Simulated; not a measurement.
Structure of amorphous Ge₂₄Sb₁₂Te₃₀N₃ (periodic cell):

```xyz
69
Lattice="12.7832 -0.0843 0.2090 -0.0843 12.8144 -0.1023 0.2090 -0.1023 11.6150" Properties=species:S:1:pos:R:3 pbc="T T T"
Ge     3.5583     6.0878     9.6607
Ge    11.2466     5.6737     2.8560
Ge     5.7708     5.4811     2.1115
Ge     7.8333    -0.0416     4.6235
Ge    10.3313    10.0321     3.4985
Ge    11.3767    10.4128     6.4267
Ge     1.8143     1.5863    10.8619
Ge     9.5404     3.0845     2.6818
Ge     1.2940     6.9881    10.1130
Ge    11.7900     9.4851     0.6092
Ge     8.5258     3.0873    11.3386
Ge    10.1370     5.4871     7.2217
Ge     2.0208     8.1540     4.8302
Ge     0.2625     4.4780     9.6693
Ge     0.5864     0.5393     2.8784
Ge     8.4141    11.5992     7.9740
Ge     3.7943     8.6957     8.5500
Ge     8.4205     5.7810     1.0360
Ge     6.6791     7.0029     9.9270
Ge    12.7670     7.5874     8.2602
Ge     7.2471    10.6394     0.9555
Ge     1.6777     4.1972     1.1687
Ge     6.1834     9.0674     3.4654
Ge    11.5685     2.7150     0.5375
Sb     5.6972     0.5152    11.6228
Sb     0.6632     5.8853     6.0505
Sb     8.7589     1.7959     7.6242
Sb     2.8305     2.2800     4.7888
Sb     3.2807    12.1835     5.4039
Sb     3.3199    10.7960     1.1118
Sb     7.5807     9.6972     9.8233
Sb     4.6031     2.0855     9.3520
Sb    10.6688     8.4905     9.8747
Sb     5.2990     5.7850     6.0363
Sb     0.1503     2.1189     6.6731
Sb    11.2096     2.2130     9.1957
Te     1.3643    10.7751     3.2420
Te     8.4160     0.4191    10.6705
Te     8.0262     7.2109     7.4487
Te     5.2824    11.9937     3.3176
Te     8.8397     3.6895     5.4913
Te    10.3963     5.5840    10.4990
Te     0.2642     7.1896     1.1797
Te     9.2507    12.3024     2.1844
Te     2.6815     4.4269     7.7390
Te     5.0516    11.0284     9.3647
Te    12.4118     3.3672     3.4835
Te     8.9411     8.5307     1.5789
Te     3.0039     1.7197     1.9101
Te     8.1830    10.2332     5.4634
Te     5.7559     0.3689     7.1053
Te     3.4579     5.2965     3.8184
Te     4.4999     8.2272     1.3405
Te     5.6167     2.7257     5.2886
Te     1.1973     9.8452     6.9833
Te     4.4325     4.3800    11.4115
Te     4.5711     8.7408     5.7918
Te    11.0142     7.2175     5.0365
Te     1.7155     0.3735     8.2684
Te    10.9982    11.4898     8.8993
Te     6.6073     2.7748     1.9893
Te     7.3436     6.4941     4.1285
Te     7.0345     3.7344     9.0782
Te     1.7031     9.7775    10.5820
Te    12.3370     0.0407     0.5422
Te    11.3248     0.1296     5.3967
N      4.9142     7.2918     9.2046
N      0.8005     3.3059    11.2272
N      9.6476     4.9741     2.2482
```

The numbers are results of PBE-D3(BJ), scalar-relativistic without spin-orbit coupling, PAW (unnamed code default set, large-core Te) (plane waves to 420 eV), not measurements.

A CHGNet melt-quench gave the starting glass, which DFT then relaxed. N atoms were pushed apart under 1.9 Å during the dynamics, to hinder bonds among them. The hot cell started wider than the set density and was brought back towards it in steps. It is the lowest in DFT energy of 3 quenches. It is a model cell: composition and starting density were chosen by hand, and all elements were melted together. The geometry includes D3(BJ) dispersion. Its density started from a set value of 5.60 and ended at 6.18 g/cm³. Cooling (nominally 100 K/ps over its main leg) ran many orders faster than in experiment, which tends to leave more defects and strain. A cell of this size samples the disorder only roughly. Volume and shape were free in the relaxation. On a 2×2×2 Γ-centred mesh force components of up to 0.24 eV/Å stay, since the relaxation ran on one k-point at (1/4, 1/4, 1/4).

Bonds are counted up to Ge-Ge 2.81 Å, Ge-Sb 3.03 Å, Ge-Te 3.02 Å, Ge-N 2.29 Å, Sb-Sb 3.25 Å, Sb-Te 3.24 Å, Sb-N 2.52 Å, Te-Te 3.23 Å, Te-N 2.51 Å, N-N 1.70 Å. Two Ge, Sb or Te atoms that share two N neighbours don't count as bonded, nor two that share one N unless they lie closer than Ge-Ge 2.57 Å, Ge-Sb 2.77 Å, Ge-Te 2.76 Å, Sb-Sb 2.97 Å, Sb-Te 2.96 Å, Te-Te 2.95 Å.

Q: Give the coordination numbers, mean bond lengths and angles.

A: 
The mean coordination of Ge by N comes out as 0.42 (14 with 0, 10 with 1); the Ge atoms have 69 bonds to Ge, Sb and Te besides. Sb has no N neighbours (12 with 0) and 45 bonds to Ge, Sb and Te. Te has no N neighbours either (30 with 0) and 86 bonds to Ge, Sb and Te. The mean coordination of N is 3.33 (2 with 3, 1 with 4) and the mean Ge-Te bond is 2.821 Å (spread 0.084 Å, 55 counted). The mean Sb-Te bond comes out as 3.003 Å (spread 0.124 Å, 29 counted) and the mean Ge-N bond is 1.955 Å (spread 0.071 Å, 10 counted). The mean Ge-Sb bond is 2.844 Å (spread 0.056 Å, 8 counted) and the bond angle at Ge comes out as mean 100.8°, spread 17.8°. The bond angle at Sb comes out as mean 101.7°, spread 27.5°. The bond angle at Te is mean 100.2°, spread 20.0° and the bond angle at N is mean 114.3°, spread 12.0°.

Q: List the pairs of like atoms that count as bonded by the rules above.

A: Ge1-Ge9 (2.48 Å), Ge9-Ge20 (2.54 Å), Ge9-Ge14 (2.75 Å), Sb25-Sb32 (2.97 Å), Sb27-Sb36 (2.94 Å), Sb28-Sb29 (3.05 Å), Sb35-Sb36 (2.89 Å), Te51-Te54 (2.98 Å).
